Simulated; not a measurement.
Input:

```yaml
crystal:
  lattice:
    - [3.79934, 0.00000, 0.00000]
    - [0.00000, 3.79934, 0.00000]
    - [0.00000, 0.00000, 3.79934]
  atoms:
    - { symbol: W, position: [0.00000, 0.00000, 0.00000] }
    - { symbol: O, position: [0.00000, 0.00000, 0.50000] }
    - { symbol: O, position: [0.50000, 0.00000, 0.00000] }
    - { symbol: O, position: [0.00000, 0.50000, 0.00000] }
```

The numbers are results of PBEsol with spin-orbit coupling, rigid bands (plane waves, PAW), not measurements. Condition of this run: spin-orbit coupling switched on. Cell: cell and atoms relaxed with PBEsol.

**Question.** What conductivity effective mass do dilute holes have at 300 K?

**Answer.** 1.98 mₑ.

**Question.** What conductivity effective mass do dilute electrons have at 300 K?

**Answer.** 0.26 mₑ.

**Question.** And the band gap?

**Answer.** 0.40 eV at this level; semilocal functionals usually fall short of the measured gap.

Rigid bands, one relaxation time for all states, no polarons.

WO3 (Pm-3m) is not the form stable at room temperature and pressure; it is a metastable, high-pressure, high- or low-temperature or hypothetical form.
